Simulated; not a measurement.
# A computed series for Na3Sb: pressure series

Take Na$_{3}$Sb (space group P6_3/mmc, No. 194) as the base.

```yaml
crystal:
  lattice:
    - [5.31225, 0.00000, 0.00000]
    - [-2.65612, 4.60054, 0.00000]
    - [0.00000, 0.00000, 9.45285]
  atoms:
    - { symbol: Sb, position: [0.33333, 0.66667, 0.25000] }
    - { symbol: Sb, position: [0.66667, 0.33333, 0.75000] }
    - { symbol: Na, position: [0.00000, 0.00000, 0.25000] }
    - { symbol: Na, position: [0.00000, 0.00000, 0.75000] }
    - { symbol: Na, position: [0.33333, 0.66667, 0.58243] }
    - { symbol: Na, position: [0.66667, 0.33333, 0.08243] }
    - { symbol: Na, position: [0.33333, 0.66667, 0.91757] }
    - { symbol: Na, position: [0.66667, 0.33333, 0.41757] }
```

Cell and atoms are relaxed at each pressure.

All numbers come from PBEsol, no SOC.

```csv
pressure (GPa),band gap (eV)
-1,0.30
0,0.43
0.3,0.46
0.7,0.51
1.5,0.59
3,0.73
5,?
7.5,1.07
10,1.22
```

Problem. Fit E_g = E₀ + αP + βP² to the rows shown and predict the withheld row.

Solution. Least squares on the printed values gives E₀ = 0.43 eV, α = 112 meV/GPa, β = -3.3 meV/GPa² (largest residual 0.01 eV); this predicts 0.90 eV, and the run gives 0.90 eV, in agreement.

Spin-orbit coupling, missing from the scalar runs, can matter with Sb. Load acts through the strain it causes; cell and atoms are relaxed under it. No phonon test of stability was made. Competing high-pressure phases were not computed. A zero or small gap of Na3Sb under pressure −1 GPa can be the functional's error rather than a property of the material.
